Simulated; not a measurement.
The starting structures come from a database of crystals and need not be the phases stable at ambient conditions.

 Where the default PAW files enter, the runs use the earlier of the program's two default sets.

```yaml
crystal:
  lattice:
    - [5.51621, 0.00000, 0.00000]
    - [2.75811, 5.11773, 0.00000]
    - [2.75811, 1.48643, 4.54004]
  atoms:
    - { symbol: In, position: [0.64288, 0.07136, 0.64288] }
    - { symbol: In, position: [0.35712, 0.92864, 0.35712] }
    - { symbol: In, position: [0.85712, 0.42864, 0.85712] }
    - { symbol: In, position: [0.14288, 0.57136, 0.14288] }
    - { symbol: O, position: [0.45350, 0.75000, 0.04650] }
    - { symbol: O, position: [0.54650, 0.25000, 0.95350] }
    - { symbol: O, position: [0.75000, 0.75000, 0.45350] }
    - { symbol: O, position: [0.25000, 0.25000, 0.54649] }
    - { symbol: O, position: [0.04650, 0.75000, 0.75000] }
    - { symbol: O, position: [0.95351, 0.25000, 0.25000] }
```

Space group of this cell: R-3c, corundum. The cell is taken as given; by r2SCAN its mean pressure is -0.8 GPa.

Computed with r2SCAN (plane waves, PAW).

The current runs along the normal of the first two printed vectors; no spin-orbit coupling. Scaled by the factor s: the length along the current (ions clamped). Meshes 8×8×8 and 6×6 across the current in all rows.

| s | mean pressure (GPa) | slowest mid-gap decay constant κ (1/Å) |
|---|---|---|
| 0.97 | 5.3 | ? |
| 1.00 | -0.8 | 0.168 |
| 1.03 | -5.8 | 0.156 |

Q: Take the slope of the slowest mid-gap decay constant κ against ln s from the two given rows, extrapolate to s = 0.97, and say what the run there gives.

A: Slope = (0.156 − 0.168) / ln 1.03 = -0.406 1/Å. The line gives 0.168 + (-0.406) × ln 0.97 = 0.180 1/Å. The run gives 0.179 1/Å, 0.001 1/Å under the line, 11 % of the predicted step.
